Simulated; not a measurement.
Start from BeTe in the zinc blende structure (space group F-43m, No. 216; a = 5.6637 Å). Axes: x, y, z lie along the cube axes.

(Cell as relaxed with PBE.)

Levels (PAW): PBE (420 eV, no spin-orbit coupling); PBEsol (420 eV, scalar-relativistic without spin-orbit coupling).

Each level relaxes its own structure.

| base | PBE | PBEsol |
|---|---|---|
| volume per atom | 22.71 Å³ | 22.00 Å³ |
| lattice parameter a | 566.4 pm | 560.4 pm |
| band gap | 2.03 eV | 1.84 eV |

Perturbation: compressive biaxial strain of 0.90 % in the plane normal to [111], as in epitaxy on a mismatched substrate; the out-of-plane cell vector and the atoms relax.

| quantity | PBE | PBEsol |
|---|---|---|
| valence-band top at Γ (three highest levels, from the VBM) | 0.00, 0.00, -0.10 eV | … |
| out-of-plane strain | +0.35 % | … |
| pressure (mean of the normal stresses, compression positive) | 0.85 GPa | … |

What does PBEsol give?


- valence-band top at Γ (three highest levels, from the VBM), PBEsol: 0.00, 0.00, -0.11 eV
- out-of-plane strain, PBEsol: +0.39 %
- pressure (mean of the normal stresses, compression positive), PBEsol: 0.89 GPa

PBE's out-of-plane strain lies 0.031 % below PBEsol's. Neither level is exact; PBEsol is the comparison here, not a measurement.

Spin-orbit coupling, missing from the scalar runs, can matter with Te. Stability against distortions was not tested.
